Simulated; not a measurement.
# Carrier properties of AlN under load (space group F-43m)

Input:

```
CELL_PARAMETERS angstrom
      0.00000     2.15880     2.15880
      2.15880     0.00000     2.15880
      2.15880     2.15880     0.00000
ATOMIC_POSITIONS crystal
  Al 0.00000 0.00000 0.00000
  N  0.25000 0.25000 0.25000
```

All values below come from r2SCAN with spin-orbit coupling, rigid bands (plane waves, PAW). Condition of this run: hydrostatic pressure of 9 GPa (compression positive) (the target of the relaxation). Cell: cell and atoms relaxed with PBEsol, then loaded as said.

- band gap = 3.96 eV
- electron conductivity mass (300 K, dilute) = 0.38 mₑ
- hole conductivity mass (300 K, dilute) = 1.43 mₑ
- effective density of states N_c (300 K) = 1.7e19 cm⁻³
- effective density of states N_v (300 K) = 5.6e20 cm⁻³
- density-of-states mass, electrons = 0.77 mₑ
- density-of-states mass, holes = 8.0 mₑ
- Seebeck coefficient, n-type 1e19 cm⁻³, 300 K = -268 μV/K
- best n-type power factor at 300 K for τ = 10 fs (best axis; densities from 1e16 to 1e21 cm⁻³ tried, whether or not they can be reached) = 7.6 μW/(cm·K²) at 1e20 cm⁻³
- Seebeck coefficient, p-type 1e19 cm⁻³, 300 K = 547 μV/K

Rigid bands; masses and Seebeck coefficients take one relaxation time τ for all states and one kind of carrier; polarons and phonon drag are left out. Geometry: cell and atoms relaxed with PBEsol.

AlN under load (space group F-43m) is not the form stable at room temperature and pressure; it is a metastable, high-pressure, high- or low-temperature or hypothetical form.
